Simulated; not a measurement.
Worked sum: formation energy of Li3AlCl6 (P321) from the elements

Subject: the formation energy of Li3AlCl6 (P321) from the elements. Reaction: Al (fcc) + 3 Li (bcc) + 3 Cl2 (gas) → Li3AlCl6 (P321). The sign is products less reactants. The value is per atom of the solid.

Li3AlCl6 (P321), 30 atoms in the cell; this is a structure built by hand that this text hasn't matched to a measured one. Conventional cell: a = b = 10.6284 Å, c = 5.9849 Å, α = β = 90.00°, γ = 120.00°.

Setting: static, neutral cells (PAW) whose structures rest at the PBE level. The program runs with its default PAW set. Other levels take these structures. The lattices are those relaxed with PBE, so at other levels the solids can be strained, which adds to the spread. Larger cells are relaxed from a start prepared with the learned potential CHGNet, on a coarser mesh till forces fall under 0.03 eV/Å, which some starts already meet. A dispersion term (D3(BJ), or D4 for r2SCAN) was computed beside these levels and is taken off wherever the name lacks it.

Total energies of the cells in eV, at zero smearing width. They compare only within one column; the weights balance every element.

| cell | atoms | weight | PBE | PBEsol |
|---|---|---|---|---|
| Li3AlCl6 (P321) | 30 | +1 | -22935.61629 | -22545.53327 |
| Al (fcc) | 1 | −3 | -537.50370 | -524.54786 |
| Li (bcc) | 1 | −9 | -204.68678 | -202.99788 |
| Cl2 (gas) | 2 | −9 | -2158.88836 | -2121.42154 |

PBE: (-22935.61629) − 3 × (-537.50370) − 9 × (-204.68678) − 9 × (-2158.88836) = -50.929 eV; dividing by 30 atoms gives -1.70 eV/atom.

PBEsol: (-22545.53327) − 3 × (-524.54786) − 9 × (-202.99788) − 9 × (-2121.42154) = -52.115 eV; dividing by 30 atoms gives -1.74 eV/atom.

What follows from the PBE value: A formula unit of Li3AlCl6 has 10 atoms, so it forms with -1.6976 × 10 = -16.976 eV, or -1637.9 kJ/mol at 96.485 kJ/mol per eV.
